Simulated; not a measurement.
Consider CsPbBr3 in the cubic perovskite structure (space group Pm-3m, No. 221; a = 5.938 Å).

The values are results of r2SCAN (PAW, without spin-orbit coupling), not measurements.

For the base:

```
Item                                   Result
-----------------------------  --------------
Density                            4.60 g/cm³
Shortest interatomic distance         2.969 Å
Hole mass                      0.17 mₑ (at R)
```

The change: Sn takes the place of Pb on all its sites; the structure is relaxed again.

Tabulated Pauling electronegativity and covalent radius: Pb 2.33, 1.46 Å; Sn 1.96, 1.39 Å.

Question: What does the calculation give for the density after the change?

Answer: The density falls by 0.48 g/cm³, from 4.60 g/cm³ to 4.12 g/cm³.

Question: Estimate the effect on the shortest interatomic distance.

Answer: The shortest interatomic distance falls by 0.0544 Å, from 2.969 Å to 2.914 Å.

Question: How does this affect the hole mass?

Answer: The hole mass becomes 0.060 mₑ (at R) (base: 0.17 mₑ (at R)).

Spin-orbit coupling, missing from the scalar runs, can matter with Pb. The levels and masses belong to the bands next to the band gap. Effective masses come from finite differences of ±0.01 Å⁻¹. Stability against distortions was not tested. Many cubic perovskites are stable only at high temperature; tilts and polar distortions were not tested. This is not the structure that CsPbBr3 has at room temperature and ambient pressure.
